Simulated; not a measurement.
Band-edge transport in semiconductors and insulators: Si (Fd-3m) under several functionals (unnamed code with spin-orbit coupling). The PBE cell:

Si is modelled in the cubic space group Fd-3m, origin choice 1 (No. 227), the diamond structure, Pearson symbol cF8. Lattice parameters: a = 5.470 Å, b = 5.470 Å, c = 5.470 Å, α = 90.00°, β = 90.00°, γ = 90.00°. Si on 8b has 4 Si at 2.369 Å (tetrahedral). (Neighbours: up to the widest gap in distance over summed covalent radii, below 1.35, at either atom.)
(The calculation used a cell of 2 atoms; values per cell refer to that cell.)

```tsv
Functional	cell relaxed with	volume (Å³/atom)	band gap	electron conductivity mass	hole conductivity mass	Seebeck coefficient, n-type 1e19 cm⁻³
PBE	PBE	20.46	0.59 eV	0.29 mₑ	0.36 mₑ	-311 μV/K
PBEsol	PBEsol	20.06	0.45 eV	0.28 mₑ	0.35 mₑ	-309 μV/K
HSE06	PBEsol	20.06	___	___	___	___
```

Task: Given the cheaper levels, estimate the HSE06 row.

Result: 
- HSE06, band gap: 1.12 eV
- HSE06, electron conductivity mass: 0.27 mₑ
- HSE06, hole conductivity mass: 0.36 mₑ
- HSE06, Seebeck coefficient, n-type 1e19 cm⁻³: -304 μV/K

For the band gap, PBE gives 0.59 eV and HSE06 1.12 eV: PBE lies 47 % below.

Masses are for dilute carriers at 300 K, harmonic means over directions unless an axis is named. Seebeck coefficients are for the stated density at 300 K, with one relaxation time for all states and whether or not that doping can be reached.
